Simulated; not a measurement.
Functionals compared on the (321) surface of fcc La in its 1x1 cell, outermost plane spacing 0.71 Å in the ideal cut, in the program (plane waves, PAW). The structure was relaxed with PBE; the other rows are single points on it, each with its references at the same level. Cutoff 420 eV (500 eV for r2SCAN).

Set-up: 15 atoms, 9.9 Å thick at the start (thin: gaps and levels are the slab's own); mesh 6x5x1; 0.1 eV smearing; dipole correction on; all atoms relaxed; symmetry of the start imposed; no spin, no spin-orbit, no U. These notes are the PBE run's.

```
functional  surface energy (J/m²)  work function of the top face (eV)         rough cost of the single point
----------  ---------------------  ----------------------------------  -------------------------------------
PBE                          0.83                                2.94                                      –
LDA                          0.99                                3.14            very roughly 5 core-minutes
PBEsol                       0.94                                2.99          around 5 core-minutes (rough)
RPBE                         0.73                                2.81                 roughly 5 core-minutes
r2SCAN                       0.85                                2.94  about 9 core-minutes (a rough figure)
```

The program is a code for electronic structure.
